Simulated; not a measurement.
Step 8 of a relaxation of a melt-quenched model of amorphous As48. It is a model cell: composition and starting density were chosen by hand, and all elements were melted together.

```
As
1.0
   10.80730    -0.11462    -0.19228
   -0.11462    10.00315    -0.33507
   -0.19228    -0.33507    10.25572
As
48
Direct
  0.04832   0.23973   0.57457
  0.32401   0.87510   0.33340
  0.33526   0.74148   0.87838
  0.26081   0.05327   0.67887
  0.54637   0.74195   0.04294
  0.11241   0.91950   0.87786
  0.98484   0.93269   0.55756
  0.85462   0.49012   0.79003
  0.63013   0.94424   0.17509
  0.18460   0.81532   0.55041
  0.53683   0.00210   0.87434
  0.18904   0.36733   0.16641
  0.96779   0.32164   0.23689
  0.73765   0.26394   0.45355
  0.45581   0.65129   0.25102
  0.88772   0.70074   0.57316
  0.11846   0.98565   0.25026
  0.44712   0.37116   0.25827
  0.75242   0.23462   0.04323
  0.22816   0.67935   0.08131
  0.41262   0.51933   0.78262
  0.90885   0.00385   0.80257
  0.74797   0.47783   0.00611
  0.44534   0.91308   0.65666
  0.68070   0.78627   0.65622
  0.27261   0.23840   0.85497
  0.61324   0.80583   0.37161
  0.10467   0.48994   0.97420
  0.83400   0.25408   0.68122
  0.43765   0.27447   0.59492
  0.56069   0.08838   0.48778
  0.20422   0.52564   0.47367
  0.03672   0.81753   0.08238
  0.62216   0.22690   0.83120
  0.72681   0.86024   0.89198
  0.93930   0.53953   0.14054
  0.57858   0.43703   0.48422
  0.11384   0.70238   0.74870
  0.28282   0.29576   0.41052
  0.98263   0.43973   0.45600
  0.16648   0.43245   0.70370
  0.89693   0.95320   0.33333
  0.45197   0.07863   0.26300
  0.45924   0.36646   0.95825
  0.96492   0.21763   0.93799
  0.81998   0.71420   0.33286
  0.17085   0.14112   0.04848
  0.64012   0.55488   0.71295
```

The numbers are results of PBE-D3(BJ), scalar-relativistic without spin-orbit coupling (plane waves to 420 eV, PAW), not measurements. Sampling: one k-point at (1/4, 1/4, 1/4); Fermi-Dirac width 0.05 eV; no spin polarisation.

**Question.** Give the forces on the atoms.

**Answer.** 
| atom | Fx | Fy | Fz |
|---|---|---|---|
| As1 | 0.00 | -0.08 | -0.08 |
| As2 | -0.16 | 0.03 | -0.03 |
| As3 | 0.24 | 0.13 | 0.23 |
| As4 | 0.10 | -0.05 | -0.13 |
| As5 | -0.06 | -0.29 | 0.01 |
| As6 | 0.07 | -0.02 | 0.06 |
| As7 | 0.01 | 0.10 | -0.05 |
| As8 | 0.03 | 0.03 | 0.01 |
| As9 | 0.00 | -0.07 | 0.05 |
| As10 | 0.06 | -0.04 | -0.05 |
| As11 | 0.06 | 0.12 | -0.06 |
| As12 | 0.09 | 0.02 | -0.02 |
| As13 | -0.12 | -0.07 | 0.02 |
| As14 | -0.06 | 0.02 | -0.07 |
| As15 | -0.02 | -0.15 | -0.11 |
| As16 | 0.01 | -0.08 | -0.01 |
| As17 | -0.03 | 0.07 | 0.07 |
| As18 | -0.10 | 0.02 | -0.28 |
| As19 | 0.09 | -0.03 | -0.03 |
| As20 | 0.03 | 0.17 | 0.07 |
| As21 | -0.10 | -0.04 | -0.05 |
| As22 | -0.11 | 0.02 | 0.02 |
| As23 | 0.04 | 0.03 | 0.06 |
| As24 | -0.01 | 0.06 | 0.06 |
| As25 | 0.02 | -0.07 | -0.01 |
| As26 | -0.02 | 0.05 | 0.10 |
| As27 | -0.09 | 0.00 | -0.02 |
| As28 | 0.05 | -0.07 | -0.04 |
| As29 | 0.07 | 0.01 | 0.07 |
| As30 | 0.02 | 0.07 | -0.02 |
| As31 | 0.01 | -0.04 | 0.03 |
| As32 | 0.02 | 0.06 | -0.01 |
| As33 | -0.05 | 0.00 | -0.09 |
| As34 | -0.04 | 0.01 | -0.03 |
| As35 | 0.10 | 0.14 | -0.04 |
| As36 | 0.00 | 0.09 | 0.04 |
| As37 | 0.15 | 0.04 | 0.19 |
| As38 | -0.13 | -0.03 | -0.07 |
| As39 | -0.10 | -0.15 | 0.11 |
| As40 | 0.01 | -0.01 | 0.03 |
| As41 | 0.09 | 0.08 | 0.12 |
| As42 | -0.03 | 0.01 | -0.02 |
| As43 | -0.14 | -0.07 | 0.00 |
| As44 | 0.02 | -0.04 | 0.02 |
| As45 | -0.12 | 0.00 | 0.06 |
| As46 | -0.04 | -0.06 | -0.05 |
| As47 | 0.12 | 0.04 | 0.02 |
| As48 | -0.01 | 0.02 | -0.08 |
(forces in eV/Å)
